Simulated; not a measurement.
# Be2C, response to strain

The parent structure is Be₂C (space group Fm-3m, No. 225; a = 4.328 Å). Axes: x, y, z lie along the cube axes.

Strains are applied to the cell and any free atomic positions relax; under biaxial strain the out-of-plane vector relaxes too.

The values are results of PBE (PAW, spin-orbit coupling left out), not measurements.

Notes on the quantities. energy relative to the base: free energy F.

```csv
"biaxial strain, plane normal [111], relaxed out of plane (%)",energy relative to the base (meV/atom)
0,0.0
0.42,0.4
0.83,1.5
1.25,3.3
1.67,5.9
2.08,?
2.5,12.9
```

Task: Fit ΔE = Aε² + Bε³ (ε in %) to the rows shown and predict the withheld row.

Result: Least squares on the printed values gives A = 2.20 and B = -0.055 meV/atom (largest residual 0.0 meV/atom); this predicts 9.0 meV/atom, and the run gives 9.0 meV/atom, in agreement.

No phonon test of stability was made.
